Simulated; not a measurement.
An input (r2SCAN+rVV10, no spin-orbit coupling):

Input:
```yaml
crystal:
  lattice:
    - [3.0222889427, 0, 0]
    - [-1.5111444713, 2.6173790019, 0]
    - [0, 0, 3.2159329579]
  atoms:
    - { symbol: Ti, position: [0, 0, 0] }
    - { symbol: B, position: [0.3333333333, 0.6666666667, 0.5] }
    - { symbol: B, position: [0.6666666667, 0.3333333333, 0.5] }
basis: { ecutwfc: 500, ecutrho_ratio: 4, xc_grid: 4, fft_grid_basis: typed }
kpoints: { mp_grid: { grid: [18, 18, 14] } }
hamiltonian:
  xc: r2scan
  dispersion: rvv10
  pseudopotentials: { kind: paw }
scf: { occupations: { method: fermi_dirac, width: 0.05 }, convergence: { dr2_threshold: 0.0000000003 } }
output: { forces: true, stress: true }
checkpoint: { write: state.ck, write_every: 1000 }
```

Problem. Which set-up lines will the program print for symmetry, k-points, plane waves at Γ and bands?

Solution. Space group P6/mmm (ITA 191) with 24 operations, k-points 296 of 4536, 647 plane waves at Γ, 13 bands.

The crystal is TiB2 in its AlB2-type structure, run without spin polarisation.
